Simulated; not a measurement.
**Input and output of a self-consistent single point for YNi (Pnma, 8 atoms in the cell) (unnamed code)**

Computed with PBEsol, default PAW files made with PBE (plane waves; the unnamed code).

This input was run:

Unnamed-code input:
```yaml
crystal:
  lattice:
    - [7.15600000, 0.00000000, 0.00000000]
    - [0.00000000, 4.12400000, 0.00000000]
    - [0.00000000, 0.00000000, 5.51500000]
  atoms:
    - { symbol: Y, position: [0.17980000, 0.25000000, 0.13250000] }
    - { symbol: Y, position: [0.32020000, 0.75000000, 0.63250000] }
    - { symbol: Y, position: [0.67980000, 0.25000000, 0.36750000] }
    - { symbol: Y, position: [0.82020000, 0.75000000, 0.86750000] }
    - { symbol: Ni, position: [0.03570000, 0.25000000, 0.62330000], spin: 2.0 }
    - { symbol: Ni, position: [0.46430000, 0.75000000, 0.12330000], spin: 2.0 }
    - { symbol: Ni, position: [0.53570000, 0.25000000, 0.87670000], spin: 2.0 }
    - { symbol: Ni, position: [0.96430000, 0.75000000, 0.37670000], spin: 2.0 }
basis:
  ecutwfc: 30.9 Ry
kpoints:
  mp_grid: { grid: [3, 5, 4] }
hamiltonian:
  xc: pbesol
  pseudopotentials: { kind: paw }
magnetization:
  spin_polarized: true
scf:
  occupations: { method: fermi_dirac, width: 0.0073 Ry }
output:
  forces: true
  eigenvalues: true
  stress: true
```

Output, abridged:

```
WARN dft: RAYON_NUM_THREADS=1 ignored (pool sized by the plan → 1); use --threads N
Pseudopotentials: kind: paw
Pseudopotential: Y, paw, valence charge 11
Pseudopotential: Ni, paw, valence charge 18
Crystal: 8 atoms, lattice volume = 162.755 Å³
Basis set: ecut = 420.4159175005146 eV, 3165 PW (Γ), exchange–correlation on 96×60×80 points (8 copies of the dense FFT grid, shifted against one another)
Bands: 75, of which v1, the nominal top of the filled ones, is band 58 counted from 1 (57 counted from 0)
Symmetry: 8 space group operations
Space group: Pnma (ITA 62), of the structure as read, at distance tolerance 5.5e-5 Å
Magnetic group: BNS 62.441 (UNI 539), of the structure as read, at distance tolerance 5.5e-5 Å
k-points: 18 of 60
PAW frozen core: Y, regenerated for the run's functional, and the local potential with it
PAW frozen core: Ni, regenerated for the run's functional, and the local potential with it
Initial density: superposition of atomic densities (chi_scale 0.1, normalization cell)
Starting moments: Σ|m| = 8 μB on 4 of 8 sites
Initial wavefunctions: pseudopotential atomic-orbital guess
Eigensolver: davidson
Functional: x = pbesol(κ = 0.804, μ = 0.12345679012345678), c = pbesol(β = 0.046)
iter 1 solved again at ethr=2.75e-3 eV; its pass at ethr=3.10e-3 eV (dr2=3.18e0 eV) is discarded
SCF iter   1: F=—  HF=-38400.058585 eV  |F-HF|=—  |Δ(HF+E_count)|=         —  Δρ=1.25e-1 (↑1.18e-1 ↓1.25e-1)  dr2=3.21e0  dr2_m=2.17e1  M=0.939 μB ∫|m|=1.658 μB  β_m=0.30  ethr=2.75e-3  ⟨swp⟩=1.0  Hψ=12287  notcnv=0
Mixer restart at iter 1: flushing history
all-band conjugate gradients solve this SCF's bands
preconditioner: auto → Kerker (q_TF=auto, 2.579 Å⁻¹)
spin=Collinear: Kerker preconditioning applied to the charge; magnetization (m = ρ↑ − ρ↓) channel mixes plain (no charge-response kernel on spin).
SCF iter   2: F=—  HF=-38400.957176 eV  |F-HF|=—  |Δ(HF+E_count)|=   8.99e-1  Δρ=1.08e-1 (↑8.05e-2 ↓1.08e-1)  dr2=4.39e0  dr2_m=1.30e1  M=0.582 μB ∫|m|=1.178 μB  β_m=0.65  ethr=2.75e-3  ⟨swp⟩=1.5  Hψ=2938  notcnv=0
   [... lines left out ...]
SCF iter  10: F=—  HF=-38403.539841 eV  |F-HF|=—  |Δ(HF+E_count)|=   3.84e-7  Δρ=1.91e-5 (↑1.14e-5 ↓1.91e-5)  dr2=1.54e-6  dr2_m=2.44e-8  M=-0.000 μB ∫|m|=0.000 μB  β_m=0.99  ethr=3.46e-8  ⟨swp⟩=2.0  Hψ=3639  notcnv=0  defer=73
SCF iter  11: F=—  HF=-38403.539842 eV  |F-HF|=—  |Δ(HF+E_count)|=   2.48e-7  Δρ=1.10e-5 (↑8.97e-6 ↓1.10e-5)  dr2=5.75e-7  dr2_m=1.63e-9  M=-0.000 μB ∫|m|=0.000 μB  β_m=0.99  ethr=1.33e-9  ⟨swp⟩=1.3  Hψ=2894  notcnv=0  defer=73
SCF iter  12: F=—  HF=-38403.539842 eV  |F-HF|=—  |Δ(HF+E_count)|=   3.85e-9  Δρ=7.52e-7 (↑7.52e-7 ↓7.14e-7)  dr2=3.69e-9  dr2_m=5.08e-12  M=-0.000 μB ∫|m|=0.000 μB  β_m=1.00  ethr=4.96e-10  ⟨swp⟩=2.0  Hψ=3565  notcnv=0  defer=73
SCF iter  13: F=-38403.539842 eV  HF=-38403.539842 eV  |F-HF|=1.75e-8  |Δ(HF+E_count)|=   2.60e-9  Δρ=1.79e-6 (↑1.79e-6 ↓1.75e-6)  dr2=1.90e-8  dr2_m=9.80e-13  M=-0.000 μB ∫|m|=0.000 μB  ethr=3.18e-12  ⟨swp⟩=7.8  Hψ=9312  notcnv=0
SCF 1 converged in 13 iterations: F = -38403.539842 eV  dr2 = 1.90e-8
WARN: the starting moments were not kept: the SCF closed with an absolute magnetisation of 4.3e-6 μB, where they sum to 8 μB in size (4 sites) …
SCF converged after 13 iterations
Magnetization: -0.0000 μB (58.0000 up, 58.0000 down)
Absolute magnetization: 0.0000 μB (∫|ρ↑−ρ↓|, with the PAW one-centre terms)
Spin contamination: 0.0000 ħ² per cell (⟨S²⟩ above its minimum at these occupations)
Per-site moments (μB) at R_I (Å): [(-2.1683117120784426e-7, 1.194819041639849), (-2.1683117100844553e-7, 1.1948190416398494), (-2.1683117118330924e-7, 1.1948190416398494), (-2.1683117103738208e-7, 1.1948190416398494), (3.492685841865261e-7, [...]
Free energy (F): -38403.539842 eV
Harris-Foulkes:  -38403.539842 eV  (|F-HF|=1.75e-8)
Internal energy: -38403.336429 eV  (E = F + TS)
E sigma→0 (E₀):  -38403.438135 eV
Entropy (-TS):   -0.203413 eV (-25.427 meV/atom)
Fermi energy:    12.296886 eV
--- Per-component energies (eV) ---
  E_band       = -1880.006528
  E_kinetic    = 2359.022139
  E_local      = -21222.427363  (includes V_loc(G=0)·N_el)
  E_nonlocal   = 2760.178463
  E_hartree    = 8892.835681
  E_xc         = -1023.968819
  E_vxc        = -1228.868158  (∫ρ·V_xc dr)
  E_paw        = -17484.222777  (= ΣΔE_a)
  E_vpaw       = -2333.609235  (= ΣTr[D̂ρ^β])
  E_aug_tail   = 0.001984  (compensation charges beyond the density's cutoff)
  E_ewald      = -12686.139984
  E_core_change = 1.384246  (= ΣΔE_core)
  E_smearing   = -0.203413  (= −TS)
  E_closure    = 0.000000  (closes the sum)
   [... lines left out ...]
  max |Σ_I F_I| component: 6.94e-18 eV/Å
--- Stress (GPa, compression-positive) ---
       -4.001068       0.000000       0.000000
        0.000000      -4.100858       0.000000
        0.000000       0.000000      -4.283373
  P = ⅓ Tr σ = -4.1284 GPa (-41.284 kbar)
  The stress holds the Pulay correction. Without it, at fixed plane waves, as pw.x and ABINIT print it: P = -4.1425 GPa
--- Band table (eV; the first three rows and the last of 36) ---
  k-point 0 ↑: bands = ["-90.2724", "-90.2724", "-90.2629", "-90.2629", "-50.8523", "-50.8522", "-50.8365", "-50.8365", "-50.8221", "-50.8220", "-50.8020", "-50.8017", "-50.7986", "-50.7983", "-50.7876", "-50.7875", "-29.9189", "-29.8861", [...]
  k-point 1 ↑: bands = ["-90.2724", "-90.2724", "-90.2629", "-90.2629", "-50.8523", "-50.8522", "-50.8365", "-50.8365", "-50.8221", "-50.8220", "-50.8020", "-50.8018", "-50.7985", "-50.7984", "-50.7876", "-50.7875", "-29.9110", "-29.8806", [...]
  k-point 2 ↑: bands = ["-90.2724", "-90.2724", "-90.2629", "-90.2629", "-50.8522", "-50.8522", "-50.8365", "-50.8365", "-50.8220", "-50.8220", "-50.8019", "-50.8019", "-50.7984", "-50.7984", "-50.7876", "-50.7876", "-29.8916", "-29.8916", [...]
  k-point 17 ↓: bands = ["-90.2691", "-90.2691", "-90.2662", "-90.2662", "-50.8496", "-50.8496", "-50.8445", "-50.8445", "-50.8147", "-50.8147", "-50.8091", "-50.8091", "-50.7924", "-50.7924", "-50.7886", "-50.7886", "-29.8805", "-29.8805", [...]
```

The run converged in 13 iterations.

The starting cell comes from a database of published, mostly measured structures (it also holds non-ambient and calculated ones), without a prior relaxation at this level. The starting moments vanished: the run ended non-magnetic, which need not be the lowest state. The program warned that a starting moment was not kept. With a pressure of about -4 GPa the cell is away from its equilibrium volume at this level. The unnamed code's pressure includes its estimate of the finite-basis (Pulay) stress.

Cost on one core of a shared machine: roughly 40 s.
